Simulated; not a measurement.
## VN (space group P-6m2, No. 187; a cell from a computed database, its experimental status unchecked)

```xyz
2
Lattice="2.7107 0.0000 0.0000 -1.3553 2.3475 0.0000 0.0000 0.0000 2.6215" Properties=species:S:1:pos:R:3 pbc="T T T"
V      1.3553     0.7825     0.0000
N      0.0000     1.5650     1.3108
```

Calculations: PBEsol (PAW, scalar-relativistic without spin-orbit coupling), earlier PAW set. k-mesh 20×20×18 (Γ-centred); smearing 0.05 eV (Fermi–Dirac).

```json
{
  "volume_per_atom": "8.34 Å³",
  "density": "6.47 g/cm³",
  "band_gap": "zero",
  "total_energy": "-1633.258 eV/atom (σ→0; compares only within this code and set-up)"
}
```

Stability against distortions was not tested. Seeded moments were not kept for the base. All final runs are without spin polarisation. The filled and empty bands overlap by 0.62 eV, so this cell is a metal in PBEsol.
